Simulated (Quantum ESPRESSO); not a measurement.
Quantum ESPRESSO run on a (111) slab of ZrO2 (cut from a parent of space group no. 225; 6 atoms in the cell): self-consistent single point

Method: PBE, PseudoDojo standard norm-conserving (PBE) pseudopotentials (plane waves; Quantum ESPRESSO).

The input file:

```fortran
&CONTROL
    calculation = 'scf'
    prefix = 'scf'
    outdir = './tmp'
    pseudo_dir = './'
    verbosity = 'high'
    tprnfor = .true.
    tstress = .true.
/
&SYSTEM
    ibrav = 4
    celldm(1) = 6.8354595815
    celldm(3) = 5.095171327476
    nat = 6
    ntyp = 2
    ecutwfc = 85
    occupations = 'smearing'
    smearing = 'fermi-dirac'
    degauss = 0.000734986
/
&ELECTRONS
    conv_thr = 1.0d-10
    mixing_beta = 0.3
    mixing_mode = 'local-TF'
/
ATOMIC_SPECIES
O     15.9990  O.upf
Zr    91.2240  Zr.upf
ATOMIC_POSITIONS {crystal}
O     0.6666666667    0.3333333333    0.3798130000
O     0.0000000000    0.0000000000    0.4599380000
O     1.3333333333    0.6666666667    0.5400620000
O     0.6666666667    0.3333333333    0.6201870000
Zr    1.3333333333    0.6666666667    0.4198730000
Zr    0.0000000000    0.0000000000    0.5801210000
K_POINTS {automatic}
4 4 1  0 0 0
```

Log, with long lists cut:

```
     G-vector sticks info
     --------------------
     sticks:   dense  smooth     PW     G-vecs:    dense   smooth      PW
     Sum        1099    1099    313               149083   149083   22081

     bravais-lattice index     =            4
     lattice parameter (alat)  =       6.8355  a.u.
     unit-cell volume          =    1409.2647 (a.u.)^3
     number of atoms/cell      =            6
     number of atomic types    =            2
     number of electrons       =        48.00
     number of Kohn-Sham states=           29
     kinetic-energy cutoff     =      85.0000  Ry
     charge density cutoff     =     340.0000  Ry
     scf convergence threshold =      1.0E-10
     mixing beta               =       0.3000
     number of iterations used =            8  local-TF  mixing
     Exchange-correlation= PBE
                           (   1   4   3   4   0   0   0)

     crystal axes: (cart. coord. in units of alat)
               a(1) = (   1.000000   0.000000   0.000000 )
               a(2) = (  -0.500000   0.866025   0.000000 )
               a(3) = (   0.000000   0.000000   5.095171 )

     reciprocal axes: (cart. coord. in units 2 pi/alat)
               b(1) = (  1.000000  0.577350 -0.000000 )
               b(2) = (  0.000000  1.154701  0.000000 )
               b(3) = (  0.000000 -0.000000  0.196264 )

     ./O.upf
     Pseudo is Norm-conserving + core correction, Zval =  6.0
     Using radial grid of  936 points,  5 beta functions with:

     ./Zr.upf
     Pseudo is Norm-conserving + core correction, Zval = 12.0
     Using radial grid of 1622 points,  6 beta functions with:

     atomic species   valence    mass     pseudopotential
     O                 6.00    15.99900     O ( 1.00)
     Zr               12.00    91.22400     Zr( 1.00)

     12 Sym. Ops., with inversion, found ( 6 have fractional translation)

     point group D_3d (-3m)
     there are  6 classes
   Cartesian axes

     site n.     atom                  positions (alat units)
         1        O      tau(   1) = (   0.5000000   0.2886751   1.9352123  )
         2        O      tau(   2) = (   0.0000000   0.0000000   2.3434629  )
         3        O      tau(   3) = (   1.0000000   0.5773503   2.7517084  )
         4        O      tau(   4) = (   0.5000000   0.2886751   3.1599590  )
         5        Zr     tau(   5) = (   1.0000000   0.5773503   2.1393249  )
         6        Zr     tau(   6) = (   0.0000000   0.0000000   2.9558159  )

   Crystallographic axes

     site n.     atom                  positions (cryst. coord.)
         1        O      tau(   1) = (  0.6666667  0.3333333  0.3798130  )
         2        O      tau(   2) = (  0.0000000  0.0000000  0.4599380  )
         3        O      tau(   3) = (  1.3333333  0.6666667  0.5400620  )
         4        O      tau(   4) = (  0.6666667  0.3333333  0.6201870  )
         5        Zr     tau(   5) = (  1.3333333  0.6666667  0.4198730  )
         6        Zr     tau(   6) = (  0.0000000  0.0000000  0.5801210  )

     number of k points=     4  Fermi-Dirac smearing, width (Ry)=  0.0007
                       cart. coord. in units 2pi/alat
        k(    1) = (   0.0000000   0.0000000   0.0000000), wk =   0.1250000
        k(    2) = (   0.0000000   0.2886751   0.0000000), wk =   0.7500000
        k(    3) = (   0.0000000  -0.5773503   0.0000000), wk =   0.3750000
        k(    4) = (   0.2500000   0.4330127   0.0000000), wk =   0.7500000

     Dense  grid:   149083 G-vectors     FFT dimensions: (  45,  45, 216)

     Initial potential from superposition of free atoms

     starting charge      47.9953, renormalised to      48.0000

     negative rho (up, down):  1.804E-05 0.000E+00

     Self-consistent Calculation

     iteration #  1     ecut=    85.00 Ry     beta= 0.30
     Davidson diagonalization with overlap

---- Real-time Memory Report at c_bands before calling an iterative solver
           167 MiB given to the printing process from OS
           141 MiB allocation reported by mallinfo(arena+hblkhd)
------------------
     ethr =  1.00E-02,  avg # of iterations =  2.0

     total energy              =    -335.68982639 Ry
     estimated scf accuracy    <       2.67120144 Ry

     iteration #  2     ecut=    85.00 Ry     beta= 0.30
     Davidson diagonalization with overlap

---- Real-time Memory Report at c_bands before calling an iterative solver
           258 MiB given to the printing process from OS
           206 MiB allocation reported by mallinfo(arena+hblkhd)
------------------
     ethr =  5.57E-03,  avg # of iterations =  1.0

     total energy              =    -335.27047577 Ry
     estimated scf accuracy    <       1.15843510 Ry

     iteration #  3     ecut=    85.00 Ry     beta= 0.30
     Davidson diagonalization with overlap

---- Real-time Memory Report at c_bands before calling an iterative solver
           261 MiB given to the printing process from OS
           211 MiB allocation reported by mallinfo(arena+hblkhd)
------------------
     ethr =  2.41E-03,  avg # of iterations =  3.0

     total energy              =    -335.52661026 Ry
     estimated scf accuracy    <       0.12182762 Ry

   [... 23 blocks of this kind left out ...]

     iteration # 27     ecut=    85.00 Ry     beta= 0.30
     Davidson diagonalization with overlap

---- Real-time Memory Report at c_bands before calling an iterative solver
           294 MiB given to the printing process from OS
           243 MiB allocation reported by mallinfo(arena+hblkhd)
------------------
     ethr =  1.16E-12,  avg # of iterations =  4.8

     negative rho (up, down):  2.786E-06 0.000E+00

     total energy              =    -335.53507676 Ry
     estimated scf accuracy    <          3.3E-10 Ry

     iteration # 28     ecut=    85.00 Ry     beta= 0.30
     Davidson diagonalization with overlap

---- Real-time Memory Report at c_bands before calling an iterative solver
           294 MiB given to the printing process from OS
           243 MiB allocation reported by mallinfo(arena+hblkhd)
------------------
     ethr =  6.95E-13,  avg # of iterations =  2.0

     End of self-consistent calculation

          k = 0.0000 0.0000 0.0000 ( 18565 PWs)   bands (ev):

   -48.6848 -48.6626 -26.9911 -26.6771 -26.4884 -26.4884 -26.4555 -26.4555
   -17.8698 -17.2874 -15.8519 -15.7632  -5.0229  -5.0229  -4.5276  -4.4285
    -4.4285  -2.2986  -1.7958  -1.7472  -1.3527  -1.3527  -0.8969  -0.8969
     3.0980   3.0980   3.4013   3.4013   4.2588

     occupation numbers
     1.0000   1.0000   1.0000   1.0000   1.0000   1.0000   1.0000   1.0000
     1.0000   1.0000   1.0000   1.0000   1.0000   1.0000   1.0000   1.0000
     1.0000   1.0000   1.0000   1.0000   1.0000   1.0000   1.0000   1.0000
     0.0000   0.0000   0.0000   0.0000   0.0000

          k = 0.0000 0.2887 0.0000 ( 18595 PWs)   bands (ev):

   -48.6685 -48.6514 -26.9461 -26.7801 -26.6863 -26.6277 -26.5322 -26.4908
   -17.3599 -16.8398 -16.0943 -16.0612  -4.7974  -4.5629  -4.1212  -3.8453
    -3.6646  -3.1632  -2.2203  -2.0185  -1.5757  -1.1135  -1.0204  -0.8969
     3.3322   3.5092   3.6705   3.9311   4.5642

     occupation numbers
     1.0000   1.0000   1.0000   1.0000   1.0000   1.0000   1.0000   1.0000
     1.0000   1.0000   1.0000   1.0000   1.0000   1.0000   1.0000   1.0000
     1.0000   1.0000   1.0000   1.0000   1.0000   1.0000   1.0000   1.0000
     0.0000   0.0000   0.0000   0.0000   0.0000

   [... 2 blocks of this kind left out ...]

     the Fermi energy is     1.3237 ev

!    total energy              =    -335.53507676 Ry
     estimated scf accuracy    <          8.7E-11 Ry
     smearing contrib. (-TS)   =       0.00000000 Ry
     internal energy E=F+TS    =    -335.53507676 Ry

     The total energy is F=E-TS. E is the sum of the following terms:
     one-electron contribution =   -2061.44693452 Ry
     hartree contribution      =    1039.81532103 Ry
     xc contribution           =     -73.48441339 Ry
     ewald contribution        =     759.58095012 Ry

     convergence has been achieved in  28 iterations

     Forces acting on atoms (cartesian axes, Ry/au):

     atom    1 type  1   force =     0.00000000    0.00000000   -0.02040037
     atom    2 type  1   force =     0.00000000    0.00000000    0.02857869
     atom    3 type  1   force =     0.00000000    0.00000000   -0.02857869
     atom    4 type  1   force =     0.00000000   -0.00000000    0.02040037
     atom    5 type  2   force =     0.00000000    0.00000000    0.04287738
     atom    6 type  2   force =    -0.00000000   -0.00000000   -0.04287738

     Total force =     0.078376     Total SCF correction =     0.000024

          total   stress  (Ry/bohr**3)                   (kbar)     P=      -42.34
  -0.00037877  -0.00000000   0.00000000          -55.72       -0.00        0.00
  -0.00000000  -0.00037877   0.00000000           -0.00      -55.72        0.00
   0.00000000   0.00000000  -0.00010603            0.00        0.00      -15.60

   JOB DONE.
```

The run converged in 28 iterations.

The starting cell has typed, rounded lattice constants, without a prior relaxation at this level. The slab is cut from that crystal, and its faces are unrelaxed. Its lattice was rescaled by up to half a per cent. Spin polarisation is off, though cut faces can carry moments; a gap of a slab can lie between surface states. Forces in this geometry exceed 1 eV/Å.

Cost on one core of a shared machine: roughly 2 min.
